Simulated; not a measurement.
Start of a relaxation of (Li,Zn)(Nb,Ti)O3 alloy cell Li3Nb3TiZnO12 (LiNbO3 type start), prepared with a machine-learned potential:

```xyz
40
Lattice="-0.0027 -6.0129 -4.6877 -5.1989 2.9970 -4.6786 5.2061 3.0043 -4.6820" Properties=species:S:1:pos:R:3 pbc="T T T"
Li    -2.5076    -1.6038    -8.6424
Li     2.5213    -1.5847    -8.7636
Li     0.0702     3.0801    -8.5396
Zn    -0.0905     0.1069    -3.8229
Zn     2.5792     1.6330    -6.1825
Li    -2.5299     1.5120    -6.1877
Li    -0.0423    -3.0750    -6.4269
Li     0.0534    -0.1638   -10.9755
Nb     2.5622     1.4858    -9.3623
Nb    -2.5352     1.4561    -9.3706
Ti    -0.0319    -3.0056    -9.3501
Nb     0.0266     0.0220   -14.0308
Nb    -2.5321    -1.5347   -11.6846
Ti     2.5799    -1.4139   -11.7018
Nb     0.0147     2.9840   -11.7173
Nb    -0.0206    -0.0288    -7.0090
O      1.9423    -3.0336    -5.5844
O      1.9619    -0.0540   -10.2683
O      4.5097     1.4308    -5.5565
O     -0.6123     1.4210    -5.4922
O     -1.0488    -1.7187   -10.2206
O     -1.0351    -4.7098    -5.5748
O     -3.6340    -0.1519    -5.5732
O      1.6511    -0.1119    -5.5852
O     -3.5339     3.1852    -5.5987
O      1.6075     3.2301    -5.5267
O     -0.8991     1.6430   -10.2960
O     -0.9251    -1.2661    -5.5236
O      0.9506     1.7039    -3.2067
O      0.9706     4.7625    -7.8886
O      3.5256     0.1833    -7.9068
O     -1.7049     0.2200    -7.8894
O     -1.9041     2.9413    -7.9267
O     -1.9833    -0.0790    -3.1539
O     -4.4961    -1.5080    -7.9707
O      0.6009    -1.5563    -7.8997
O      3.6413    -3.1713    -7.9051
O     -1.5772    -3.2361    -7.8976
O      0.9537    -1.5846    -3.2539
O      1.0185     1.3401    -7.8987
```

Method: PBE (plane waves to 420 eV, PAW). Scalar-relativistic, without spin–orbit coupling; the runs are not spin-polarised. Its k-point mesh 3×3×3, Fermi–Dirac width 0.01 eV.

Held fixed: nothing of the cell; free forces relaxed under 0.03 eV/Å.

Problem. What does it relax into, and how much energy is released?

Solution. The energy falls by 0.158 eV, and the end has space group P1.

```xyz
40
Lattice="-0.0055 -5.9944 -4.6830 -5.1756 2.9726 -4.6574 5.1908 2.9876 -4.6645" Properties=species:S:1:pos:R:3 pbc="T T T"
Li    -2.5074    -1.6101    -8.6190
Li     2.5353    -1.6034    -8.7205
Li     0.0599     3.0470    -8.5042
Zn    -0.0896     0.1003    -3.8025
Zn     2.5775     1.6236    -6.1527
Li    -2.5225     1.4992    -6.1489
Li    -0.0450    -3.0800    -6.3870
Li     0.0432    -0.1626   -10.9483
Nb     2.5562     1.4596    -9.3331
Nb    -2.5241     1.4294    -9.3424
Ti    -0.0342    -3.0027    -9.3342
Nb     0.0418    -0.0130   -13.9890
Nb    -2.5129    -1.5468   -11.6508
Ti     2.5720    -1.4235   -11.6817
Nb     0.0301     2.9435   -11.6789
Nb    -0.0217    -0.0401    -6.9880
O      1.9438    -3.0192    -5.5636
O      1.9565    -0.0515   -10.2335
O      4.5115     1.4365    -5.5405
O     -0.5980     1.4034    -5.4856
O     -1.0387    -1.7232   -10.2099
O     -1.0154    -4.7078    -5.5507
O     -3.6010    -0.1714    -5.5664
O      1.6656    -0.1324    -5.5795
O     -3.5161     3.1576    -5.5569
O      1.6073     3.2026    -5.4930
O     -0.9097     1.6443   -10.2557
O     -0.9416    -1.2834    -5.5321
O      0.9622     1.6737    -3.1711
O      0.9608     4.7260    -7.8603
O      3.5449     0.1836    -7.8908
O     -1.6785     0.2061    -7.8783
O     -1.9107     2.9257    -7.8940
O     -1.9808    -0.0767    -3.1521
O     -4.4890    -1.5191    -7.9311
O      0.5976    -1.5460    -7.8736
O      3.6141    -3.1701    -7.8864
O     -1.5761    -3.2359    -7.8870
O      0.9398    -1.5976    -3.2560
O      1.0031     1.3092    -7.8916
```
